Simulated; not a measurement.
Structure of molten Ti24Si24 (periodic cell): The frame is taken from the liquid, at a set temperature of 2600 K (mean kinetic temperature of the stretch 2413 K), run with the CHGNet potential and a short-range wall. The volume is set by the preparation, not predicted. It is a model cell: composition and starting density were chosen by hand, and all elements were melted together. Levels lie close to the Fermi energy in this frame, and no moments were tried. The stretch lasted under a few ps.

```
TiSi
1.0
    9.18599     0.00000     0.00000
    0.00000     9.18599     0.00000
    0.00000     0.00000     9.18599
Ti Si
24 24
Cartesian
  5.48791   5.34544   3.89477
  0.31361   3.25522   1.69716
  7.91689   5.51267   2.11710
  0.32700   4.91870   6.32405
  4.11093   1.82452   4.11961
  8.03053   1.00551   3.52163
  7.24337   3.61321   8.59535
  0.84002   5.97875   9.18282
  3.19884   6.41144   5.32942
  3.29687   9.07288   6.20783
  7.35189   8.88438   6.71945
  5.68387   8.65226   4.62393
  5.64365   5.39929   0.54933
  4.83673   0.67320   2.02107
  2.26427   9.01686   3.69697
  0.17978   1.16233   8.56626
  0.84125   8.04145   7.39777
  4.73514   2.46692   0.55742
  8.04841   8.17193   0.71018
  1.01728   2.72668   4.61207
  3.17120   0.62829   8.85064
  6.33342   3.23319   2.27205
  5.27207   8.66703   9.01434
  3.19795   6.42403   1.87440
  5.73226   7.68407   2.37068
  0.25973   7.30119   5.20885
  0.59564   0.61196   5.68947
  7.45405   6.31902   5.33775
  8.50375   2.40241   6.80910
  7.24255   1.32682   1.14994
  0.77540   7.39777   2.76642
  0.49949   3.37814   8.52383
  5.01771   1.36846   7.42346
  8.04190   3.66919   3.90633
  3.14807   7.21973   8.25900
  0.53540   0.62976   2.04822
  6.19160   1.74087   5.06123
  6.15937   3.65097   6.05275
  2.86273   3.57030   5.81169
  7.59360   7.47103   3.42580
  4.27436   5.05268   7.56904
  5.05397   7.56056   6.72888
  2.56722   4.27759   0.44596
  1.45054   5.26564   3.79886
  1.33585   8.09114   0.80801
  2.58137   1.86134   1.93689
  8.04651   6.14240   8.28511
  4.07843   4.19254   2.23503
```

Computed with PBE, scalar-relativistic without spin-orbit coupling (plane waves to 420 eV, PAW). Sampling: one k-point at (1/4, 1/4, 1/4); Fermi-Dirac width 0.1 eV; no spin polarisation. One k-point is coarse where levels lie close to the Fermi energy, as here: forces can move by some tenths of an eV/Å on a denser mesh.

Question: What static pressure (without the ions' kinetic part) does the frame have on this sampling and cutoff?

Answer: 6.48 GPa

Question: Give the forces on the atoms.

Answer: 
```csv
atom,Fx,Fy,Fz
Ti1,0.76,0.87,0.62
Ti2,-0.38,-0.35,1.33
Ti3,0.60,0.07,-1.37
Ti4,-0.08,-0.34,-0.09
Ti5,-2.55,2.31,0.02
Ti6,-1.15,0.09,2.19
Ti7,-1.02,-0.06,0.16
Ti8,2.57,-3.14,1.55
Ti9,-0.65,0.07,0.88
Ti10,-1.63,0.95,0.05
Ti11,0.12,0.63,0.43
Ti12,-1.40,-1.37,-0.40
Ti13,-0.46,1.20,0.12
Ti14,0.34,-1.13,1.45
Ti15,0.57,0.42,0.27
Ti16,-0.06,-3.48,2.00
Ti17,0.47,-1.18,1.42
Ti18,0.00,1.63,-2.36
Ti19,-0.57,-0.61,0.67
Ti20,0.72,-0.13,-1.10
Ti21,-2.56,-0.15,-0.01
Ti22,0.37,0.45,0.55
Ti23,1.59,-1.61,0.33
Ti24,-0.32,1.71,0.39
Si25,-2.12,-2.48,-2.65
Si26,1.93,0.32,-1.07
Si27,-0.25,-0.55,0.69
Si28,-1.88,-1.58,1.68
Si29,-0.61,1.25,-3.39
Si30,0.33,0.15,-1.83
Si31,-1.45,-2.61,1.11
Si32,2.27,3.42,-1.11
Si33,1.09,0.88,-1.07
Si34,0.25,0.12,1.19
Si35,-0.08,-0.04,-0.11
Si36,0.43,1.15,-1.44
Si37,2.54,-1.11,0.26
Si38,-0.16,2.38,1.27
Si39,1.24,1.32,0.96
Si40,1.44,1.82,0.58
Si41,0.01,-0.91,-1.03
Si42,1.49,-2.07,0.34
Si43,1.21,-0.74,-0.20
Si44,-0.38,-1.03,-1.00
Si45,2.55,2.14,-2.82
Si46,-0.25,0.92,0.78
Si47,-4.26,0.68,-1.65
Si48,-0.60,-0.27,1.40
```
(forces in eV/Å)
